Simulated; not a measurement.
Base system: a 15-atom supercell of Bi₂Te₃ in the Bi2Te3 type structure (space group R-3m, No. 166; a = 4.3871 Å, c = 30.2858 Å (hexagonal axes)) at its relaxed geometry.

Method: plane-wave PAW DFT at the PBE-D3(BJ) level (unnamed code 420 eV), scalar-relativistic without spin-orbit coupling.

For the base:

| Quantity | Value |
|---|---|
| Pressure | 0.0 GPa |
| Mean distance from the defect site to its nearest host atoms | 3.24 Å |

Modification: one Te atom is replaced by Sb, atoms relaxed at fixed cell, starting from a slightly rattled geometry.

Tabulated Pauling electronegativity and covalent radius: Te 2.10, 1.38 Å; Sb 2.05, 1.39 Å.

Problem. Predict the new largest displacement of a host atom from its site in the perfect cell, pressure and mean distance from the defect site to its nearest host atoms.

Solution. The largest displacement of a host atom from its site in the perfect cell is 0.06 Å; the pressure goes from zero to -0.6 GPa; the mean distance from the defect site to its nearest host atoms falls by 0.05 Å, from 3.24 Å to 3.19 Å.

The magnetic state is the one reached from the starting moments; the real material's order can differ, and small cells can't hold many antiferromagnetic ones. In so small a cell the defect repeats every few ångströms: this is an ordered compound, not a dilute defect. A case with no gap was solved on a k-mesh chosen for an insulator, which is coarse for it. Starting moments died away, wholly or in part, for Sb on a Te site; another magnetic solution may exist. The defect cell is spin-polarised and ends with 0.0 μB.
